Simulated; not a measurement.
Here is the system:

```yaml
crystal:
  lattice:
    - [0.00000, 3.23690, 3.23690]
    - [3.21920, 0.01771, 3.21920]
    - [3.21920, 3.21920, 0.01771]
  atoms:
    - { symbol: Mg, position: [0.99893, 0.00107, 0.00107] }
    - { symbol: Te, position: [0.25107, 0.24893, 0.24893] }
```

No spin polarisation.

All numbers come from an electronic-structure code, PBEsol, PAW, cutoff 420 eV, scalar-relativistic without spin-orbit coupling, earlier PAW set. Γ-centred 9×9×9 mesh, Fermi–Dirac width 0.05 eV.

### Question
What gap character does the calculation give?

### Answer
Direct at Γ.

### Question
Estimate the valence-band top at Γ (three highest levels, from the VBM).

### Answer
0.00, -0.03, -0.07 eV.

### Question
Predict the pressure (mean of the normal stresses, compression positive).

### Answer
0.00 GPa.

### Question
What electron mass does the calculation give?

### Answer
0.16 mₑ (at Γ).

With Te present, leaving out spin-orbit coupling can change the band edges. The cells carry an imposed strain or load. Effective masses come from finite differences of ±0.01 Å⁻¹. No phonon test of stability was made. The cell was made from MgTe in the zinc blende structure (space group F-43m, No. 216) by this change: tensor shear ε_yz = +0.55 %.
